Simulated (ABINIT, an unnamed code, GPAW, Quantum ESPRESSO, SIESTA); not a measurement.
# SnTe (F-43m, 2 atoms in the cell) computed with different codes at matched settings

Self-consistent single point.

```yaml
crystal:
  lattice:
    - [0.00000, 3.61115, 3.61115]
    - [3.61115, 0.00000, 3.61115]
    - [3.61115, 3.61115, 0.00000]
  atoms:
    - { symbol: Sn, position: [0.00000, 0.00000, 0.00000] }
    - { symbol: Te, position: [0.75000, 0.75000, 0.75000] }
```

Shared settings, as the unnamed code writes them: kpoints.mp_grid.grid = 5 5 5; scf.occupations.method = fermi_dirac; scf.occupations.width = 0.1 eV. Potentials and cutoffs stand in the table.

```tsv
code	model	pressure (GPa)	cutoff
GPAW	PBEsol, GPAW PAW datasets PBEsol (made by gpaw-setup)	-1.62	550 eV
ABINIT	PBEsol, norm-conserving pseudopotentials (PseudoDojo nc-sr-04 PBEsol standard)	-1.49	41 Ha
Quantum ESPRESSO	PBEsol, PseudoDojo standard norm-conserving (PBESOL) pseudopotentials	-1.49	85 Ry
SIESTA	GGA PBEsol, numerical atomic orbitals DZP, PseudoDojo PBEsol standard norm-conserving potentials (rewritten from UPF to PSML)	-1.89	grid 400 Ry
unnamed code	PBEsol, PAW files made with PBE	-1.47	default
```

On the unnamed code's run: spin-orbit coupling is off.

The spread over the programs that give each value: pressure within 0.42 GPa.

SIESTA uses small atom-centred bases, whose incompleteness enters pressures, forces and empty levels differently from a plane-wave cutoff. The unnamed code's pressure is given at a fixed set of plane waves, as the other plane-wave codes print theirs.

On the base mesh (7 7 7) the same programs gave: the unnamed code pressure -1.44 GPa; Quantum ESPRESSO pressure -1.47 GPa; ABINIT pressure -1.47 GPa; GPAW pressure -1.59 GPa; SIESTA pressure -1.87 GPa, gap on the mesh 0.284 eV.

This is SnTe in the zinc-blende structure, a hypothetical phase: the real compound has the rock-salt structure at room temperature. The cell comes from a database of computed structures, without a prior relaxation at this level.

Left out of this page: CP2K (on another mesh); Elk (not drawn, or without a comparable value).

Keys are those of the unnamed code.
